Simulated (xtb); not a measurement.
xtb 6.7.1, GFN2-xTB: Zr(OiPr)3(NEtMe) (CC[N](C)[Zr]([O]C(C)C)([O]C(C)C)[O]C(C)C), 46 atoms. The geometry is a generated start, not checked to be a minimum at this level.

```
Item                                                                                                            Value
------------------------  -------------------------------------------------------------------------------------------
method                                                                                                       GFN2-xTB
--acc                                                                                                     1 (default)
--etemp (K)                                                                                             300 (default)
detailed input (--input)  none: ANC optimiser, Lindh (1995) Hessian, microcycle=20, maxdispl=1.0, hlow=0.01 (default)
basis functions                                                                                                   103
valence electrons                                                                                                 104
```

Charge 0 and multiplicity 1 are set for this test and not shown to be the ground state.

The structure is relaxed from this start with --opt LEVEL for the levels crude, sloppy, loose, lax, normal, tight, vtight, extreme, once each. Up to the end of the extreme run atoms move by at most 3.5 Å along an axis.

### Question
Which level is enough to come within 20 meV of the tightest end point?

### Answer
vtight: 314 cycles against 316, ending 0.0030 meV above.

```
level    cycles  energy above the extreme run (meV)  gradient norm (eV/Å)
-------  ------  ----------------------------------  --------------------
crude         1                                 960                  0.15
sloppy        1                                 960                  0.15
loose         1                                 960                  0.15
lax          57                                 590                  0.11
normal       68                                 580                 0.010
tight       155                                 550                0.0097
vtight      314                          under 0.01                0.0022
extreme     316                                   —               0.00097
```
